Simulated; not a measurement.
Starting geometry of a relaxation of a model of amorphous Ga$_{12}$Sb$_{12}$Te$_{36}$, as a machine-learned potential (CHGNet) left it. It is a model cell: composition and starting density were chosen by hand, and all elements were melted together.

```
CELL_PARAMETERS angstrom
     12.58475     0.00000     0.00000
      0.00000    12.58475     0.00000
      0.00000     0.00000    12.58475
ATOMIC_POSITIONS crystal
  Ga 0.74870 0.10098 0.42927
  Ga 0.50528 0.64315 0.89421
  Ga 0.05879 0.19617 0.42033
  Ga 0.08037 0.21481 0.91122
  Ga 0.97677 0.89277 0.79671
  Ga 0.58915 0.59028 0.21356
  Ga 0.66968 0.92166 0.72933
  Ga 0.38783 0.36335 0.43020
  Ga 0.79034 0.53817 0.37792
  Ga 0.05585 0.49565 0.74733
  Ga 0.17046 0.69010 0.97944
  Ga 0.90149 0.82915 0.45402
  Sb 0.48996 0.91687 0.08504
  Sb 0.23643 0.42627 0.64537
  Sb 0.44857 0.03357 0.51341
  Sb 0.80326 0.30112 0.17002
  Sb 0.73132 0.39787 0.87855
  Sb 0.80982 0.85926 0.13834
  Sb 0.17104 0.94169 0.26437
  Sb 0.16436 0.99984 0.84191
  Sb 0.64916 0.60989 0.65806
  Sb 0.46495 0.17974 0.80888
  Sb 0.24429 0.30010 0.14632
  Sb 0.17029 0.74464 0.53374
  Te 0.49095 0.29667 0.60460
  Te 0.33917 0.84363 0.40835
  Te 0.76300 0.32266 0.39851
  Te 0.87104 0.08295 0.16099
  Te 0.43627 0.52848 0.72895
  Te 0.00306 0.78309 0.25881
  Te 0.76954 0.41732 0.65603
  Te 0.59914 0.62118 0.42651
  Te 0.79126 0.54981 0.16591
  Te 0.83880 0.79660 0.66420
  Te 0.16209 0.51554 0.09688
  Te 0.38967 0.95610 0.87463
  Te 0.05356 0.98155 0.47772
  Te 0.71488 0.63215 0.88842
  Te 0.28256 0.09529 0.66588
  Te 0.71492 0.10382 0.63646
  Te 0.94173 0.10340 0.78954
  Te 0.29611 0.78845 0.12233
  Te 0.09852 0.06500 0.06977
  Te 0.50384 0.39278 0.25315
  Te 0.97294 0.77679 0.97486
  Te 0.46467 0.51326 0.05317
  Te 0.71828 0.88894 0.36293
  Te 0.67897 0.93519 0.94488
  Te 0.97341 0.40408 0.92106
  Te 0.03689 0.32256 0.59058
  Te 0.26686 0.19347 0.37452
  Te 0.50347 0.84095 0.62850
  Te 0.39331 0.11771 0.12097
  Te 0.96715 0.61931 0.46432
  Te 0.02765 0.32643 0.25412
  Te 0.56730 0.08303 0.31956
  Te 0.63815 0.22120 0.98005
  Te 0.17705 0.67721 0.76027
  Te 0.28143 0.29151 0.90615
  Te 0.26292 0.53692 0.44112
```

The numbers are results of PBE-D3(BJ), scalar-relativistic without spin-orbit coupling, PAW (unnamed code default set, large-core Te) (plane waves to 420 eV), not measurements. Sampling: one k-point at (1/4, 1/4, 1/4); Fermi-Dirac width 0.05 eV; no spin polarisation. The cell may change its volume and shape.

Neighbours within Ga-Ga 2.93 Å, Ga-Sb 3.13 Å, Ga-Te 2.98 Å, Sb-Sb 3.34 Å, Sb-Te 3.42 Å, Te-Te 3.31 Å count as bonded.

Task: What does the relaxation do?

Result: The energy falls by 177 meV/atom in 64 steps, and the largest force component goes from 1.16 to 0.023 eV/Å. Self-consistency was reached. The volume changes by -7.1 %, to 1850.8 Å³ (the energy change holds a step of up to some meV/atom where a fresh plane-wave basis is taken at the new cell). Stress components of up to 0.0 GPa stay. Mean coordination at one set of cut-offs (metal atoms count anions alone where O, N, F or Cl are present): Ga 4.08 to 3.67, Sb 4.75 to 4.67, Te 2.94 to 3.00.

Task: Which 12 atoms move most, and how (Å, apart from the cell's own change and a common shift)?

Result: 
| atom | dx | dy | dz |
|---|---|---|---|
| Sb17 | 0.82 | -1.41 | -0.76 |
| Ga5 | 0.40 | 1.29 | -0.86 |
| Te41 | -0.84 | -0.34 | 1.28 |
| Sb13 | 1.18 | -0.47 | 0.75 |
| Te46 | -0.97 | 1.04 | 0.21 |
| Ga10 | -1.25 | 0.66 | 0.24 |
| Te57 | -0.21 | 1.31 | -0.11 |
| Te36 | 0.49 | -1.20 | -0.08 |
| Sb16 | -0.45 | -1.05 | -0.54 |
| Sb20 | -0.05 | -1.18 | 0.20 |
| Te35 | -0.98 | 0.06 | 0.66 |
| Te28 | 0.54 | -0.56 | 0.87 |
